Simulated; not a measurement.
## NiAl (1 1 0) on polar orthorhombic HfO2 (1 1 0) (film strained to the substrate, started from cuts of the bulks and a machine-learned relaxation; slabs Hf16O32 and Al15Ni15, which can lie off the formulas)

A periodic stack without vacuum, NiAl (1 1 0) on polar orthorhombic HfO2 (1 1 0) (film strained to the substrate, started from cuts of the bulks and a machine-learned relaxation; slabs Hf16O32 and Al15Ni15, which can lie off the formulas): substrate slab Hf16O32, film Al15Ni15, surface cells [[0, 1], [-1, 0]] and [[-2, 1], [-1, -1]], film strained by +1.8 and +3.5 %, outermost planes HfO/HfO and AlNi/AlNi as cut, which need not be the usual terminations and can put a slab off its formula.

The start was prepared with a machine-learned potential, and the result is one local minimum, with the in-plane cell held and forces under 0.04 eV/Å; the film can end far from its bulk form.

Method: PBE (plane waves to 420 eV, PAW). Spin–orbit coupling is left out; the runs are not spin-polarised; PBE gaps are too small against experiment. Its k-point mesh 4×5×1, Fermi–Dirac width 0.05 eV.

interface area: 37.4 Å²
period: 25.38 Å
heights between the nearest atoms of the two slabs at the two interfaces: 1.78 and 1.80 Å
Al–Hf contacts across the interfaces within 1.22 times the sum of covalent radii: 9, mean 3.17 Å
Hf–Ni contacts across the interfaces within 1.22 times the sum of covalent radii: 8, mean 3.15 Å
Al–O contacts across the interfaces within 1.22 times the sum of covalent radii: 4, mean 1.88 Å
Ni–O contacts across the interfaces within 1.22 times the sum of covalent radii: 1, mean 2.03 Å

```xyz
78
Lattice="7.3292 -0.0004 0.0707 -0.0012 5.0989 0.1550 1.4882 -1.3078 25.3722" Properties=species:S:1:pos:R:3 pbc="T T T"
Hf     0.5329     1.9145     2.9637
Hf     2.1839     4.5022     1.5155
Hf     5.6735     4.5093     1.5989
Hf     4.0217     1.8711     2.9259
O      1.2680     1.2913     1.0262
O      0.2301     3.7671     1.9640
O      5.1727     3.6268     3.3822
O      6.0692     1.1797     2.4074
O      4.0010     3.1936     1.0828
O      3.9044     0.5604     1.3547
O      2.1662     0.5987     3.2825
O      2.3864     3.1622     3.2209
Hf     3.9809     1.7460     6.6998
Hf     5.6713     4.3463     5.2572
Hf     1.8751     4.3558     5.0597
Hf     7.5374     1.7488     6.6177
O      4.5671     1.0546     4.7334
O      3.6870     3.5979     5.6754
O      1.2790     3.5651     6.9809
O      2.1770     1.0422     6.0646
O      0.1872     3.0792     4.7294
O      7.3425     0.5259     4.8873
O      5.6757     0.4564     6.9627
O      5.8422     3.0109     6.9072
Hf     7.4532     1.6238    10.3923
Hf     1.7922     4.2313     8.8454
Hf     5.3444     4.2363     8.7777
Hf     3.6616     1.6472    10.2121
O      0.7190     0.9673     8.3739
O      7.1526     3.5007     9.3770
O      4.7519     3.4474    10.6973
O      5.6361     0.9440     9.7269
O      3.6428     2.9686     8.4323
O      3.4840     0.4143     8.4832
O      1.8340     0.3523    10.5845
O      1.9700     2.9061    10.5318
Hf     3.6601     1.5392    13.8756
Hf     5.3188     4.1116    12.5856
Hf     1.4709     4.1391    12.4040
Hf     7.1568     1.5144    13.9211
O      4.1825     0.8126    12.0203
O      3.2931     3.3879    13.0340
O      0.6885     3.5352    14.2819
O      1.7827     0.8587    13.3694
O      7.1083     2.8227    12.1448
O      6.9729     0.2891    12.1052
O      5.3696     0.2789    14.1892
O      5.4298     2.7547    14.2482
Al     5.4118     2.6038    16.2282
Al     2.8386     0.5422    16.5046
Al     7.9882     3.9325    16.1477
Ni     5.3213     0.0720    16.2047
Ni     2.9679     3.0426    16.5693
Ni     7.7677     1.3578    16.5388
Al     4.2317     4.0038    18.3604
Al     1.7104     2.1428    18.4096
Al     6.5654     0.4574    18.3292
Ni     4.2973     1.4832    18.3084
Ni     1.5795    -0.4635    18.2954
Ni     6.6489     3.0676    18.3337
Al     3.0144     0.4433    20.2422
Al     7.8299     3.6969    20.5055
Al     5.4175     2.0733    20.3646
Ni     3.0102     3.0233    20.3094
Ni     7.8434     1.1099    20.4074
Ni     5.4141    -0.4802    20.2882
Al     1.7891     1.9917    22.2681
Al     6.6061     0.1970    22.3410
Al     4.2459    -1.4183    22.2552
Ni     1.9175    -0.5080    22.2183
Ni     6.5385     2.6853    22.4091
Ni     4.2107     1.0847    22.4238
Al     7.9274    -1.4966    24.0610
Al     5.4062     1.8032    24.5854
Al     2.8536     0.2376    24.5791
Ni     7.8373     1.0759    24.1709
Ni     5.4360    -0.7248    24.2809
Ni     3.0365     2.7813    24.2216
```
